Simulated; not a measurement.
```xyz
2
Lattice="0.0379 2.6534 2.6534 2.6534 0.0379 2.6534 2.6913 2.6913 0.0000" Properties=species:S:1:pos:R:3 pbc="T T T"
K      0.0000     0.0000     0.0000
F      2.6913     2.6913     2.6534
```

No spin polarisation.

Level of theory: plane-wave PAW DFT at the PBEsol level (unnamed code 420 eV), no SOC. k-mesh 11×11×11 (Γ-centred); smearing 0.05 eV (Fermi–Dirac).

Task: What is the computed space group?

Result: Immm (No. 71).

Task: Estimate the gap character.

Result: Direct at Γ.

Task: Predict the band gap.

Result: 6.14 eV.

The cells carry an imposed strain or load. No phonon test of stability was made. The cell was made from KF in the rock salt structure (space group Fm-3m, No. 225) by this change: tensor shear ε_xy = +1.43 %.
